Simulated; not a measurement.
**H2O on Si(100) with buckled dimers**

Model: Si(100) surface of dimers buckled in the p(2x2) pattern, one row of 4 dimers, 5 layers, bottom layer H-capped and fixed; cell 7.7 x 15.3 Å; about 6 Å thick over the host's atoms, 24 atoms held; the lower dihydride is canted and the layers over it are shifted sideways by a few tenths of an Å, alike in all states. The numbers are results of PBE-D3(BJ) (plane waves to 420 eV, PAW), not measurements. k mesh 2 x 1 x 1. The slab states were run without spin polarisation. Where the fragment loses its further H, O is left bound to a single Si and the dimer that takes the H keeps a dangling bond: an open-shell state, which was not tried, could lie lower there. Products with O inserted into a Si-Si bond are not covered by these steps. Slab thickness, cell and mesh are as stated and are not converged limits. Barriers come from a climbing-image nudged elastic band between relaxed ends, or a saddle search from its top (force threshold 0.05 eV/Å), without zero-point or thermal terms. The saddle order is not shown. The ends were relaxed from one prepared geometry each.

| step | adsorption (eV) | barrier (eV) | reaction energy (eV) | product desorption (eV) | outcome |
|---|---|---|---|---|---|
| H2O dissociates at its O-H bond, O on Si and H on Si (intradimer) | -0.82 | 0.35 | -1.51 | - | single barrier |
| the adsorbed fragment of H2O loses a further H to a Si of the next dimer in the row, on the side that its O-H bond points away from, starting from the product of an earlier step (H2O dissociates at its O-H bond, O on Si and H on Si (intradimer)) | - | - | 1.02 | - | the path is no single step: after a first rise of only about 0.03 eV it dips to 0.00 eV against the start (images of the band, not relaxed states; only the highest image climbs, so other tops are lower bounds), and its highest point lies 1.59 eV over the start, 1.59 eV over the lowest state before it and 0.58 eV over the lowest state after it; reaction energy between the relaxed ends +1.02 eV |
| the adsorbed fragment of H2O loses a further H to a Si of the next dimer in the row, on the other side, nearer to this H, starting from the product of an earlier step (H2O dissociates at its O-H bond, O on Si and H on Si (intradimer)) | - | 1.61 | 1.04 | - | single barrier |

Negative energies mean that energy is released. Adsorption energies are against the free molecule and the surface state that the step starts from.

Tried once and not found as planned:
- the adsorbed H takes a H ligand off the fragment of H2O and the pair desorbs: the geometry prepared as its product fell back to the start.
